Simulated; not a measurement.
NH3 on the 1x1 (100) surface of fcc Cu, one in a 2x2 cell, energies for each (26.4 Å²). Energies are against NH3(g), without zero-point or thermal terms; each row is named by its start.

These are PBE (plane waves to 420 eV, PAW) values and carry that method's errors.

Slab: 20 atoms, 5.3 Å thick at the start under the adsorbate (thin: gaps and levels are the slab's own); k 6x6x1, smearing 0.1 eV, dipole-corrected; 8 atoms held, the rest relaxed; each run with such symmetry as its start has (in the hollow and bridge runs a mirror plane keeps N midway between two Cu atoms, so their end at the bridge need not be a minimum); no spin, no spin-orbit, no U, no dispersion correction.

A negative adsorption energy means that the adsorbate is more stable on the surface than in its reference. Starts that drift may end in the same place. Heights count from the host atoms within 0.3 Å of the top one.

```json
[
 {"starting site": "top Cu", "E_ads (eV)": "___", "height (Å)": "2.26", "nearest host atom (Å)": "Cu 2.13", "bonded to": "Cu", "Δ work function (eV)": "-2.18", "lateral drift (Å)": "0.0"},
 {"starting site": "hollow Cu-Cu-Cu-Cu over Cu at depth 1.8 Å", "E_ads (eV)": "-0.10", "height (Å)": "2.37", "nearest host atom (Å)": "Cu 2.67", "bonded to": "none within bonding distance", "Δ work function (eV)": "-1.99", "lateral drift (Å)": "1.3"},
 {"starting site": "bridge Cu-Cu (span 2.6 Å)", "E_ads (eV)": "-0.10", "height (Å)": "2.37", "nearest host atom (Å)": "Cu 2.67", "bonded to": "none within bonding distance", "Δ work function (eV)": "-2.00", "lateral drift (Å)": "0.0"}
]
```

Task: Fill in the missing entries.

Result: 
- top Cu, E_ads (eV): -0.38
